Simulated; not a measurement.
L1₂ (Cu3Au-type) Cu3Au

All values below come from r²SCAN0 (plane waves, PAW).

Numerical settings: plane-wave cutoff 520 eV, 8×8×8 k mesh, Fermi–Dirac smearing 0.05 eV, no spin polarisation, scalar-relativistic PAW data made under PBE.

Cell (relaxed at this level):

```cif
data_AuCu3
_chemical_formula_sum 'Cu3 Au1'
_space_group_name_H-M_alt 'P 1'
_space_group_IT_number 1
_cell_length_a 3.74705
_cell_length_b 3.74705
_cell_length_c 3.74705
_cell_angle_alpha 90.000
_cell_angle_beta 90.000
_cell_angle_gamma 90.000
loop_
_space_group_symop_operation_xyz
  'x, y, z'
loop_
_atom_site_label
_atom_site_type_symbol
_atom_site_fract_x
_atom_site_fract_y
_atom_site_fract_z
_atom_site_occupancy
Cu1 Cu 0.00000 0.50000 0.50000 1
Cu2 Cu 0.50000 0.00000 0.50000 1
Cu3 Cu 0.50000 0.50000 0.00000 1
Au1 Au 0.00000 0.00000 0.00000 1
```

```
Quantity                                     Result
------------------------------------------  -------
bulk modulus                                146 GPa
pressure derivative B′ of the bulk modulus      5.1
```

Note: the run has no spin polarisation, so it can have missed a magnetic state.

Spin–orbit coupling is not included; it can shift volumes and moduli of such heavy elements.

Computing time: about 50 core-minutes (a rough figure).
